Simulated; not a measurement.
A periodic model of liquid or glassy (it is in mid-quench) Si$_{36}$P$_{8}$O$_{92}$: The frame is taken from the quench, at a set temperature of 1350 K (mean kinetic temperature of the ramp that ends there 1439 K), run with the CHGNet potential and a short-range wall. O atoms were pushed apart under 1.9 Å during the dynamics, to hinder bonds among them. The volume is set by the preparation, not predicted. It is a model cell: composition and starting density were chosen by hand, and all elements were melted together. The stretch lasted under a few ps.

```
O23P2Si9
1.0
   12.42496     0.00000     0.00000
    0.00000    12.42496     0.00000
    0.00000     0.00000    12.42496
Si P O
36 8 92
Direct
  0.38638   0.35490   0.18262
  0.33877   0.48842   0.38409
  0.48852   0.70683   0.35654
  0.35382   0.75929   0.03484
  0.03893   0.04315   0.91952
  0.43649   0.91103   0.44078
  0.21281   0.69754   0.83122
  0.01206   0.55293   0.86228
  0.32074   0.34453   0.79272
  0.49148   0.53894   0.08648
  0.61485   0.39290   0.24514
  0.00945   0.92879   0.15152
  0.89486   0.03574   0.71325
  0.83333   0.37621   0.10047
  0.26888   0.33082   0.56484
  0.59301   0.75633   0.79289
  0.71729   0.70888   0.28007
  0.91585   0.83180   0.65888
  0.05278   0.27999   0.16413
  0.50924   0.73992   0.55955
  0.97693   0.72527   0.47618
  0.99858   0.50880   0.10081
  0.81096   0.71345   0.86587
  0.78594   0.82820   0.10626
  0.72222   0.32976   0.86913
  0.37898   0.00359   0.96470
  0.13492   0.72260   0.16935
  0.24620   0.17391   0.09079
  0.12422   0.08878   0.28715
  0.53288   0.45004   0.86330
  0.10176   0.37075   0.71513
  0.61843   0.11522   0.96835
  0.81174   0.88398   0.46128
  0.41183   0.61485   0.72736
  0.21164   0.93451   0.79604
  0.64816   0.04811   0.40303
  0.85808   0.26176   0.64493
  0.18444   0.15767   0.78796
  0.29486   0.12061   0.44655
  0.81614   0.55208   0.42763
  0.20922   0.68078   0.41212
  0.73583   0.26481   0.41041
  0.64083   0.00899   0.77191
  0.61848   0.00707   0.16727
  0.26375   0.73632   0.12336
  0.58400   0.73271   0.25461
  0.87439   0.49757   0.12932
  0.09640   0.64508   0.85353
  0.82181   0.21792   0.34597
  0.36919   0.18971   0.39238
  0.50300   0.31868   0.24098
  0.28504   0.06221   0.03797
  0.23833   0.55261   0.41618
  0.58971   0.89190   0.80624
  0.14401   0.25330   0.06537
  0.04602   0.50050   0.98346
  0.11237   0.94131   0.89182
  0.34932   0.35328   0.66403
  0.49197   0.05717   0.95637
  0.86400   0.13873   0.63545
  0.42050   0.35915   0.88613
  0.92999   0.05528   0.83737
  0.78379   0.71075   0.16842
  0.76660   0.99219   0.71912
  0.01739   0.04153   0.04421
  0.16020   0.37812   0.60030
  0.68674   0.04574   0.89104
  0.67053   0.89595   0.10659
  0.42272   0.81871   0.34660
  0.32722   0.96302   0.84704
  0.95932   0.70854   0.60613
  0.17599   0.70157   0.28929
  0.88360   0.91646   0.13856
  0.77820   0.54283   0.54916
  0.10290   0.83895   0.12720
  0.44611   0.67326   0.07615
  0.10380   0.22310   0.72894
  0.50652   0.98887   0.17097
  0.78317   0.30440   0.54793
  0.92164   0.28466   0.10605
  0.05092   0.20147   0.26655
  0.29658   0.20467   0.83345
  0.45272   0.49737   0.76074
  0.90532   0.62647   0.85529
  0.67400   0.02446   0.27547
  0.65012   0.41678   0.80479
  0.63779   0.23503   0.90060
  0.43125   0.63505   0.59661
  0.78387   0.79435   0.97908
  0.75820   0.99969   0.44554
  0.94030   0.85297   0.45477
  0.39357   0.46421   0.10196
  0.12811   0.14721   0.90128
  0.19439   0.80194   0.76270
  0.52728   0.00513   0.42712
  0.16570   0.07688   0.41221
  0.97763   0.95217   0.65396
  0.01256   0.46676   0.75562
  0.56095   0.50413   0.98465
  0.20438   0.04188   0.70836
  0.05962   0.41443   0.17742
  0.56938   0.50694   0.18607
  0.34335   0.39900   0.47753
  0.46284   0.70123   0.83893
  0.39161   0.87437   0.00111
  0.45451   0.86029   0.55796
  0.26299   0.19323   0.55947
  0.31361   0.40967   0.28039
  0.85159   0.80041   0.77342
  0.58683   0.71219   0.46146
  0.28255   0.73640   0.93138
  0.32990   0.26081   0.11587
  0.27892   0.64011   0.72076
  0.66548   0.10553   0.08042
  0.59122   0.74553   0.66698
  0.69381   0.67976   0.84652
  0.22111   0.09951   0.20119
  0.71653   0.58381   0.32926
  0.75207   0.80333   0.36223
  0.77645   0.36413   0.97465
  0.87488   0.65697   0.41430
  0.03717   0.00406   0.25945
  0.66702   0.37989   0.37763
  0.42761   0.58488   0.34771
  0.34311   0.01233   0.47850
  0.19559   0.38634   0.80743
  0.96044   0.32551   0.64282
  0.64603   0.17952   0.42620
  0.28896   0.75073   0.47737
  0.56908   0.08087   0.71023
  0.06247   0.64013   0.11349
  0.72604   0.35873   0.17181
  0.79287   0.84507   0.58016
  0.08650   0.67078   0.45439
  0.88746   0.45925   0.37038
  0.79755   0.27529   0.75160
```

Method: PBE, scalar-relativistic without spin-orbit coupling (plane waves to 420 eV, PAW). Sampling: the zone centre alone; Fermi-Dirac width 0.1 eV; no spin polarisation.

Problem. What static pressure (without the ions' kinetic part) does the frame have on this sampling and cutoff?

Solution. -0.77 GPa

Problem. Which atoms bear the largest forces, and how large is the r.m.s. force component?

Solution. P40 (7.58 eV/Å along [-0.13, -0.98, 0.18]), Si32 (7.05 eV/Å along [-0.64, 0.39, -0.66]), O121 (6.99 eV/Å along [0.70, 0.71, 0.01]), O94 (6.64 eV/Å along [-0.11, 0.96, -0.25]), O114 (6.50 eV/Å along [0.08, -0.22, 0.97]), Si27 (6.34 eV/Å along [0.96, 0.09, -0.26]), O53 (6.33 eV/Å along [-0.66, 0.74, 0.13]), Si3 (6.16 eV/Å along [0.79, -0.33, -0.52]). The r.m.s. component is 2.04 eV/Å.
